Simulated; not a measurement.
The reference is NaF in the rock salt structure (space group Fm-3m, No. 225; a = 4.7016 Å). Axes: x, y, z lie along the cube axes.

Method: PBE/PAW, without spin-orbit coupling.

A first run, uniaxial strain ε_zz = +2.15 %, gives secant values C11 ≈ 78 GPa and C12 ≈ 21 GPa from its stress. A second run applies biaxial strain +1.36 %, plane normal [001], relaxed out of plane.

**Question.** What does linear elasticity predict for −ε⊥/ε∥ in the second run, and what does the run give?

**Answer.** Linear elasticity: 2 C12/C11 = 0.54. The run gives 0.49; any difference comes from nonlinear terms at these strains and numerical noise.

Stability against distortions was not tested.
